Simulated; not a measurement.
We look at the formation energy of the neutral C_Si + C_i in SiC (4H, P6₃mc). Reaction: 3 C (graphite) + 63 SiC (4H) → cell A.

Cell A: a supercell of 128 sites of SiC (4H, P6₃mc) with C on a Si site (3 C at 1.41–1.51 Å); C off the lattice sites (3 C at 1.41–1.51 Å); the closest two of these centres are 1.4 Å apart; spin state with PBE: parallel moments, net moment 2.0 μB a cell, k-point mesh 2×2×2.
```xyz
129
Lattice="12.2890 0.0000 0.0000 -6.1445 10.6426 0.0000 0.0000 0.0000 10.0577" Properties=species:S:1:pos:R:3 pbc="T T T"
Si     1.5468     0.8103     9.4543
Si     0.0013     1.7785     4.4378
Si     6.1560    10.6655     6.9296
Si     6.1414    10.6300     1.9033
C      1.5520     0.9148     7.5654
C     -0.0126     1.7537     2.5525
C      6.1478    10.6473     5.0479
C      6.1398    10.6215     0.0171
Si     0.0989     3.5315     9.4559
Si    -1.5339     4.4369     4.4034
Si    10.7600     2.6729     6.9409
Si    10.7614     2.6552     1.9024
C      0.0119     3.5643     7.5658
C     -1.5310     4.4314     2.5117
C     10.7544     2.6711     5.0533
C     10.7983     2.6578     0.0175
Si    -1.5270     6.1799     9.4303
Si    -3.0734     7.0917     4.4049
Si     9.2156     5.3199     6.9221
Si     9.2156     5.3118     1.8930
C     -1.5360     6.2069     7.5394
C     -3.0734     7.0852     2.5140
C      9.2156     5.3189     5.0350
C      9.2156     5.3072     0.0091
Si    -3.0734     8.8181     9.4397
Si    -4.6106     9.7511     4.4161
Si     7.6805     7.9825     6.9193
Si     7.6747     7.9651     1.8904
C     -3.0734     8.8641     7.5497
C     -4.6155     9.7361     2.5252
C      7.6774     7.9762     5.0349
C      7.6702     7.9513     0.0045
Si     4.5952     0.8107     9.4543
Si     3.0711     1.7601     4.4484
Si    -3.0734    10.6443     6.9389
Si    -3.0734    10.6111     1.9125
C      4.5902     0.9150     7.5654
C      3.0711     1.7301     2.5766
C     -3.0734    10.6297     5.0588
C     -3.0734    10.5676     0.0248
Si     1.5431     4.4411     4.3864
Si     1.5524     2.7097     6.9587
Si     1.5382     2.6077     1.9636
C      3.0713     3.7489     7.5739
C      1.5432     4.4087     2.4886
C      1.5498     2.6768     5.0650
C      1.6533     2.5307     0.1002
Si     1.5161     6.2642     9.3784
Si     0.0028     7.0974     4.3944
Si     0.0032     5.3328     6.9092
Si     0.0109     5.3111     1.8809
C      1.5182     6.2644     7.4974
C      0.0079     7.0844     2.5049
C      0.0046     5.3214     5.0230
C      0.0331     5.3144    -0.0040
Si    -0.0059     8.8651     9.4284
Si    -1.5363     9.7510     4.4161
Si    -1.5384     7.9825     6.9193
Si    -1.5325     7.9651     1.8904
C     -0.0132     8.8907     7.5371
C     -1.5314     9.7361     2.5252
C     -1.5352     7.9763     5.0349
C     -1.5280     7.9513     0.0045
Si     7.6674     0.8877     9.4417
Si     6.1409     1.7785     4.4377
Si    -0.0139    10.6656     6.9296
Si     0.0008    10.6300     1.9033
C      7.6731     0.8977     7.5509
C      6.1546     1.7537     2.5524
C     -0.0056    10.6473     5.0478
C      0.0023    10.6216     0.0171
Si     6.0433     3.5316     9.4559
Si     4.5990     4.4411     4.3863
Si     4.5900     2.7098     6.9586
Si     4.6038     2.6078     1.9635
C      6.1305     3.5644     7.5657
C      4.5989     4.4088     2.4885
C      4.5925     2.6768     5.0649
C      4.4892     2.5311     0.1001
Si     4.6263     6.2645     9.3785
Si     3.0711     7.1121     4.3411
Si     3.0710     5.4413     6.8306
Si     3.0711     5.2659     1.7852
C      4.6238     6.2643     7.4975
C      3.0711     7.0629     2.4401
C      3.0711     5.3564     4.9752
C      3.0713     5.3706    -0.1769
Si     3.0711     8.8897     9.4205
Si     1.5347     9.7706     4.3988
Si     1.5262     8.0244     6.8914
Si     1.5362     7.9786     1.8687
C      3.0711     8.8910     7.5284
C      1.5413     9.7502     2.5106
C      1.5393     7.9969     5.0055
C      1.5320     8.0074    -0.0115
Si    10.7638     0.8876     9.4417
Si     9.2156     1.7866     4.4142
Si     3.0711    10.6643     6.9208
Si     3.0711    10.6478     1.8906
C     10.7580     0.8977     7.5510
C      9.2155     1.7794     2.5194
C      3.0711    10.6565     5.0352
C      3.0710    10.6586     0.0056
Si     9.2156     3.5353     9.4483
Si     7.6761     4.4369     4.4034
Si     7.6713     2.6729     6.9409
Si     7.6698     2.6552     1.9023
C      9.2157     3.5494     7.5584
C      7.6731     4.4314     2.5117
C      7.6768     2.6711     5.0533
C      7.6328     2.6579     0.0174
Si     7.6692     6.1800     9.4304
Si     6.1394     7.0975     4.3944
Si     6.1389     5.3328     6.9093
Si     6.1313     5.3112     1.8809
C      7.6782     6.2069     7.5394
C      6.1342     7.0845     2.5049
C      6.1375     5.3214     5.0230
C      6.1092     5.3145    -0.0041
Si     6.1481     8.8651     9.4284
Si     4.6075     9.7706     4.3988
Si     4.6160     8.0243     6.8915
Si     4.6060     7.9787     1.8687
C      6.1553     8.8906     7.5372
C      4.6008     9.7502     2.5107
C      4.6029     7.9969     5.0055
C      4.6101     8.0075    -0.0114
C      3.0713     4.1146     9.0356
C      3.0712     2.9793     9.8735
```

Reference: C (graphite, P6₃/mmc), 4 atoms in the cell, k-point mesh 18×18×6 on the run's own vectors. Conventional cell: a = b = 2.4650 Å, c = 6.7419 Å, α = β = 90.00°, γ = 120.00°.

Reference: SiC (4H, P6₃mc), 128 atoms in the cell, the relaxed perfect crystal repeated, atoms not moved again, k-point mesh 2×2×2 on the run's own vectors.

Plane-wave PAW calculations with the program, its default PAW set, cutoff 420 eV, 500 eV for r2SCAN. The structures are at rest with PBE+D3(BJ), within the held lattices; other levels are single points on them. Neutral cells; Fermi-Dirac smearing of at most 0.05 eV in the solids, energies taken to zero width. The lattices are those relaxed with PBE+D3(BJ), so at other levels the solids can be strained, which adds to the spread. Larger cells are relaxed from a start prepared with the learned potential CHGNet till forces fall under 0.03 eV/Å, which some starts already meet. A dispersion term (D3(BJ), or D4 for r2SCAN) was computed beside these levels and is taken off wherever the name lacks it. The PAW files were made for PBE and serve at the other functionals too. Space groups of crystals are read within 0.01 Å. Nuclei at rest; no vibrational terms. No structure search was made; lower ones may exist. Spin states are those reached from the starting moments, not proven ground states. No correction for cell size. Mesh and cell size may move defect energies by 0.1 eV or more. The value holds for the reservoirs listed; other chemical potentials shift it.

Predict the value from r2SCAN+D4.

6.07 eV, for 3 C (graphite) + 63 SiC (4H) → cell A.

What do the other levels give, and how wide is the spread?


```tsv
Functional	value (eV)	less r2SCAN+D4
PBE	5.94	-0.13
r2SCAN	6.09	0.02
```

The levels shown span 0.15 eV, from PBE (5.94) to r2SCAN (6.09).
